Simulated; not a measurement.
Data:

```
CELL_PARAMETERS angstrom
      3.23156     0.00000     0.00000
      0.00000     3.23156     0.00000
      1.61578    -1.61578     1.57403
ATOMIC_POSITIONS crystal
  W  0.00000 0.00000 0.00000
```

No spin polarisation.

Computed with PBE/PAW, no spin-orbit coupling. Γ-centred 29×29×29 mesh, Fermi–Dirac width 0.1 eV.

Task: Predict the space group, pressure and band gap.

Result: 
- Space group = I4/mmm (No. 139)
- Pressure (mean of the normal stresses, compression positive) = -5.3 GPa
- Band gap = zero

The cells carry an imposed strain or load. No phonon test of stability was made. All final runs are without spin polarisation. The cell was made from W in the bcc (W type) structure (space group Im-3m, No. 229) by this change: biaxial strain +1.50 %, plane normal [001], relaxed out of plane.
